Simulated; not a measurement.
Start from C in the diamond structure (space group Fd-3m, No. 227; a = 3.5716 Å). Axes: x, y, z lie along the cube axes.

(Cell as relaxed with PBE.)

Levels (PAW, earlier PAW set): PBE (420 eV, no SOC); r2SCAN (500 eV, no SOC).

Each level relaxes its own structure.

| base | PBE | r2SCAN |
|---|---|---|
| volume per atom | 5.70 Å³ | 5.64 Å³ |
| lattice parameter a | 3.572 Å | 3.560 Å |
| band gap | 4.13 eV | 4.36 eV |

Perturbation: the cell is compressed by 4.26 % along z with no lateral relaxation, atoms relaxed at fixed cell.

```tsv
quantity	PBE	r2SCAN
shift of the gap caused by the change	-1.04 eV	?
band gap	3.09 eV	?
smallest direct gap	4.93 eV	?
```

Task: Predict the r2SCAN column.

Result: 
- shift of the gap caused by the change, r2SCAN: -1.09 eV
- band gap, r2SCAN: 3.27 eV
- smallest direct gap, r2SCAN: 5.19 eV

PBE's shift of the gap caused by the change lies 0.057 eV above r2SCAN's; PBE's band gap lies 0.18 eV below r2SCAN's; PBE's smallest direct gap lies 0.26 eV below r2SCAN's. Neither level is exact; r2SCAN is the comparison here, not a measurement.

The cells carry an imposed strain or load. Gaps are Kohn–Sham eigenvalue differences; semilocal functionals usually give less than the measured gap. Whether these cells are dynamically stable was not tested.
